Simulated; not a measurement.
```yaml
crystal:
  lattice:
    - [5.89000, 0.00000, 0.00000]
    - [0.00000, 5.89000, 0.00000]
    - [0.00000, 0.00000, 48.01855]
  atoms:
    - { symbol: Cs, position: [0.00000, 0.00000, 0.00045] }
    - { symbol: Br, position: [0.50000, 0.50000, 0.00056] }
    - { symbol: Pb, position: [0.50000, 0.50000, 0.06360] }
    - { symbol: Br, position: [0.50000, 0.00000, 0.06349] }
    - { symbol: Br, position: [0.00000, 0.50000, 0.06349] }
    - { symbol: Cs, position: [0.00000, 0.00000, 0.12638] }
    - { symbol: Br, position: [0.50000, 0.50000, 0.12644] }
    - { symbol: Pb, position: [0.50000, 0.50000, 0.18930] }
    - { symbol: Br, position: [0.50000, 0.00000, 0.18926] }
    - { symbol: Br, position: [0.00000, 0.50000, 0.18926] }
    - { symbol: Cs, position: [0.00000, 0.00000, 0.25215] }
    - { symbol: Br, position: [0.50000, 0.50000, 0.25217] }
    - { symbol: Pb, position: [0.50000, 0.50000, 0.31504] }
    - { symbol: Br, position: [0.50000, 0.00000, 0.31503] }
    - { symbol: Br, position: [0.00000, 0.50000, 0.31503] }
    - { symbol: Cs, position: [0.00000, 0.00000, 0.37791] }
    - { symbol: Br, position: [0.50000, 0.50000, 0.37791] }
    - { symbol: Pb, position: [0.50000, 0.50000, 0.44078] }
    - { symbol: Br, position: [0.50000, 0.00000, 0.44079] }
    - { symbol: Br, position: [0.00000, 0.50000, 0.44079] }
    - { symbol: Cs, position: [0.00000, 0.00000, 0.50367] }
    - { symbol: Br, position: [0.50000, 0.50000, 0.50364] }
    - { symbol: Pb, position: [0.50000, 0.50000, 0.56651] }
    - { symbol: Br, position: [0.50000, 0.00000, 0.56655] }
    - { symbol: Br, position: [0.00000, 0.50000, 0.56655] }
    - { symbol: Cs, position: [0.00000, 0.00000, 0.62943] }
    - { symbol: Br, position: [0.50000, 0.50000, 0.62938] }
    - { symbol: Pb, position: [0.50000, 0.50000, 0.69221] }
    - { symbol: Br, position: [0.50000, 0.00000, 0.69232] }
    - { symbol: Br, position: [0.00000, 0.50000, 0.69232] }
    - { symbol: Cs, position: [0.00000, 0.00000, 0.75536] }
    - { symbol: Br, position: [0.50000, 0.50000, 0.75525] }
    - { symbol: Sn, position: [0.50000, 0.50000, 0.81652] }
    - { symbol: Br, position: [0.50000, 0.00000, 0.81652] }
    - { symbol: Br, position: [0.00000, 0.50000, 0.81652] }
    - { symbol: Cs, position: [0.00000, 0.00000, 0.87791] }
    - { symbol: Br, position: [0.50000, 0.50000, 0.87791] }
    - { symbol: Sn, position: [0.50000, 0.50000, 0.93930] }
    - { symbol: Br, position: [0.50000, 0.00000, 0.93930] }
    - { symbol: Br, position: [0.00000, 0.50000, 0.93930] }
```

All values below come from PBE (plane waves to 420 eV, PAW). Scalar-relativistic, without spin–orbit coupling; in lead halide perovskites it strongly lowers the conduction edge (Pb 6p), so a gap without it comes out much wider than with it. Its k-point mesh 5×5×1, Fermi–Dirac width 0.01 eV.

**Question.** This cell holds two materials in layers. Name them, and give its gap.

**Answer.** A (001) superlattice of 6 unit cells of CsPbBr3 and 2 of CsSnBr3 (both in the cubic perovskite type), in-plane lattice that of CsSnBr3; the cell holds Cs8Br24Pb6Sn2 (CsPbBr3 and CsSnBr3 held in this type, which need not be the stable form; untilted and non-polar, as the cell's symmetry holds it, where a distortion can lie lower).
| Quantity | Value |
|---|---|
| strain of bulk CsPbBr3 held on this lattice, in plane and along the normal | -1.83 %, then +0.56 % |
| PBE gap of the superlattice over the mesh and listed points off it | 1.04 eV |
